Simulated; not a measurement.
A self-consistent single point of a (100) slab of AgI (cut from a parent of space group no. 186; 8 atoms in the cell) with the program.

Method of the run: PBE, PAW files (plane waves).

```
CELL_PARAMETERS angstrom
      4.56585     0.00000     0.00000
      0.00000     7.40244     0.00000
      0.00000     0.00000    19.37920
ATOMIC_POSITIONS crystal
  Ag 0.50000 0.00098 0.36121
  Ag 0.00000 0.50098 0.43061
  Ag 0.00000 0.00098 0.56939
  Ag 0.50000 0.50098 0.63879
  I  0.50000 0.37892 0.36121
  I  0.00000 0.87892 0.43061
  I  0.00000 0.37892 0.56939
  I  0.50000 0.87892 0.63879
```

Reference input (self-consistent single point, DFT, PBE, plane waves, PAW files): basis.ecutwfc = 420 eV; kpoints.mp_grid.grid = 3 2 1; hamiltonian.xc = pbe; hamiltonian.pseudopotentials = {kind: paw} (the program's default PAW files); scf.occupations.method = cold; scf.occupations.width = 0.272 eV; efield.axis = 3; efield.dipole_correction = true. This run's input differs from it in these lines:

Input:
```diff
@@ -18,3 +18,3 @@
 kpoints:
-  mp_grid: { grid: [3, 2, 1] }
+  mp_grid: { grid: [3, 2, 1], shift: [0.5, 0.5, 0.0] }
 hamiltonian:
```

Log, with long lists cut:

```
SCF iter   1: F=—  HF=-60416.432164 eV  |F-HF|=—  |Δ(HF+E_count)|=         —  Δρ=1.24e-2  dr2=1.87e0  ethr=1.28e-3  p=0.000 e·Å  D=1.25e-13 V/Å  ΔV_dip=-0.00 eV  dr2_dipole=1.28e-12  V_vac-E_F(+/−)=4.21/4.21 eV  ⟨swp⟩=1.0  Hψ=1007  notcnv=0
all-band conjugate gradients solve this SCF's bands
efield: sawtooth ramp at fractional position 0.9500 (placed from the atoms, in the widest stretch of the axis that holds none …
   [... lines left out ...]
SCF iter   8: F=—  HF=-60415.916207 eV  |F-HF|=—  |Δ(HF+E_count)|=   4.36e-6  S|Δr|=  8.38e-13  Δρ=8.73e-6  dr2=7.29e-7  ethr=5.53e-9  p=0.000 e·Å  D=1.83e-7 V/Å  ΔV_dip=-0.00 eV  dr2_dipole=4.80e-12  V_vac-E_F(+/−)=3.98/3.98 eV  ⟨swp⟩=2.0  Hψ=248  notcnv=0
SCF iter   9: F=-60415.916208 eV  HF=-60415.916208 eV  |F-HF|=6.21e-8  |Δ(HF+E_count)|=   6.61e-7  S|Δr|=    0.00e0  Δρ=2.18e-6  dr2=4.48e-8  ethr=6.94e-11  p=-0.000 e·Å  D=-2.49e-7 V/Å  ΔV_dip=0.00 eV  dr2_dipole=3.98e-12  V_vac-E_F(+/−)=3.98/3.98 [...]
SCF 1 converged in 9 iterations: F = -60415.916208 eV  dr2 = 4.48e-8
Stability not checked (fill_not_monotonic)
Free energy (F): -60415.916208 eV
F+E_penalty+E_count: -60415.916208 eV  (lagrangian_ev)
Internal energy: -60415.916208 eV  (E = F + TS)
E sigma→0 (E₀):  -60415.916208 eV
Fermi energy:    0.999267 eV
Dipole field:    D = 0.000001 V/Å  (p = 0.000004 e·Å, saw-weighted, corrected)
Work function:   Φ+ = 3.9794 eV   Φ− = 3.9795 eV
Levels:          The Fermi level and band energies are counted from a zero that moves with the ramp; work functions are not
--- Forces (eV/Å), atoms counted from 1 ---
  atom   1  Ag     0.00000000     0.23313564     0.34011746
  atom   2  Ag    -0.00000000    -0.14347499    -0.08354966
  atom   3  Ag    -0.00000000    -0.14347494     0.08355149
  atom   4  Ag     0.00000000     0.23313608    -0.34011760
  atom   5  I      0.00000000    -0.06243957    -0.31155625
  atom   6  I      0.00000000    -0.02722724    -0.34115110
  atom   7  I      0.00000000    -0.02722700     0.34114985
  atom   8  I      0.00000000    -0.06243935     0.31155536
```

The run converged in 9 iterations. Against the reference run the free energy drops by 18.7 meV/atom, the largest force goes from 0.401 to 0.412 eV/Å and the gap on the mesh goes from 1.486 to 2.719 eV.

The starting cell comes from a database of computed structures (which also holds hypothetical and non-ambient phases and stackings), without a prior relaxation at this level. The slab is cut from that crystal, and its faces are unrelaxed. Its lattice was rescaled in the plane by a random factor within 2.5 % of one. Spin-orbit coupling is off. Spin polarisation is off, though cut faces can carry moments; a gap of a slab can lie between surface states. The shifted mesh leaves out Γ, where the reference run has both its band edges, so the gap of 2.719 eV is too large. The drop in free energy is likewise an effect of the coarse mesh, not a sign of a more stable state. The work functions are counted from a Fermi level whose place inside the gap is arbitrary.
